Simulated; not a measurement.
Start of a relaxation of GaAs0.5P0.5 (zinc blende type, (110) cell of 16 atoms) strained to GaAs (held in plane at the lattice of GaAs; the alloy is one fixed pattern in a 16-atom cell, repeated, and so ordered) (the substrate's cell is 0.1 % off cubic on its mesh, so the two in-plane strains differ):

```
CELL_PARAMETERS angstrom
      8.12834     0.00000     0.00000
      0.00000    11.48352     0.00000
      0.00000     0.00000     3.91998
ATOMIC_POSITIONS crystal
  Ga 0.00000 0.00000 0.00000
  Ga 0.00000 0.50000 0.00000
  Ga 0.50000 0.00000 0.00000
  Ga 0.50000 0.50000 0.00000
  As 0.25000 0.12500 0.00000
  P  0.25000 0.62500 0.00000
  P  0.75000 0.12500 0.00000
  As 0.75000 0.62500 0.00000
  Ga 0.25000 0.25000 0.50000
  Ga 0.25000 0.75000 0.50000
  Ga 0.75000 0.25000 0.50000
  Ga 0.75000 0.75000 0.50000
  As 0.00000 0.37500 0.50000
  P  0.00000 0.87500 0.50000
  As 0.50000 0.37500 0.50000
  P  0.50000 0.87500 0.50000
```

These are PBE (plane waves to 420 eV, PAW) values and carry that method's errors. Scalar-relativistic, without spin–orbit coupling. Its k-point mesh 4×3×8, Fermi–Dirac width 0.01 eV.

Held fixed: cell quantities a, b, angles; free forces relaxed under 0.015 eV/Å.

### Question
What does it relax into, and how much energy is released?

### Answer
The energy falls by 0.161 eV, and the end has space group Pmm2, which the start had and the run cannot lower.

```
CELL_PARAMETERS angstrom
      8.12834     0.00000     0.00000
      0.00000    11.48352     0.00000
      0.00000     0.00000     3.94047
ATOMIC_POSITIONS crystal
  Ga 0.99508 0.99630 0.00000
  Ga 0.00530 0.50558 0.00000
  Ga 0.50492 0.99630 0.00000
  Ga 0.49470 0.50558 0.00000
  As 0.25000 0.11949 0.00000
  P  0.25000 0.62886 0.00000
  P  0.75000 0.11946 0.00000
  As 0.75000 0.62841 0.00000
  Ga 0.25000 0.24899 0.50000
  Ga 0.25000 0.75297 0.50000
  Ga 0.75000 0.24341 0.50000
  Ga 0.75000 0.75791 0.50000
  As 0.99995 0.37412 0.50000
  P  0.99963 0.87425 0.50000
  As 0.50005 0.37412 0.50000
  P  0.50037 0.87425 0.50000
```
